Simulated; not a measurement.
## InSb under a change: shear ε_xy = +2.01 %

The reference is InSb in the rock salt structure (space group Fm-3m, No. 225; a = 6.088 Å), a hypothetical form at zero pressure: InSb's ambient phase is zinc blende. Axes: x, y, z lie along the cube axes.

One thing is altered: a pure shear with ε_xy = ε_yx = 0.0201, atoms relaxed at fixed cell.

The values are results of plane-wave PAW DFT at the r2SCAN level (unnamed code 500 eV), no spin-orbit coupling, not measurements. Γ-centred 13×13×13 mesh, Fermi–Dirac width 0.05 eV.

| quantity | base | changed | shift |
|---|---|---|---|
| volume per atom | 28.21 Å³ | 28.19 Å³ | -0.01 Å³ |
| space group | Fm-3m (No. 225) | Immm (No. 71) | – |
| shortest interatomic distance | 3.044 Å | 3.044 Å | 0.000 Å |
| energy relative to the base (free energy F) (rough) | 0 meV/atom | +1.1 meV/atom | +1.1 meV/atom |
| pressure | 0.0 GPa | 0.0 GPa | 0.0 GPa |
| band gap | zero | zero | – |
| stress (xx, yy, zz, yz, xz, xy; compression positive) (rough) | – | (0.1, 0.1, -0.1, 0.0, 0.0, -0.3) GPa | – |

Final structure:

```yaml
crystal:
  lattice:
    - [0.06118, 3.04400, 3.04400]
    - [3.04400, 0.06118, 3.04400]
    - [3.10519, 3.10519, 0.00000]
  atoms:
    - { symbol: Sb, position: [0.00000, 0.00000, 0.00000] }
    - { symbol: In, position: [0.50000, 0.50000, 0.50000] }
```

Values marked rough: for a metal this mesh leaves anisotropic stresses uncertain by several tenths of a GPa, and an energy shift this small may be uncertain by as much as its own size. Each relaxation kept the symmetry of its starting cell; stability was not tested.
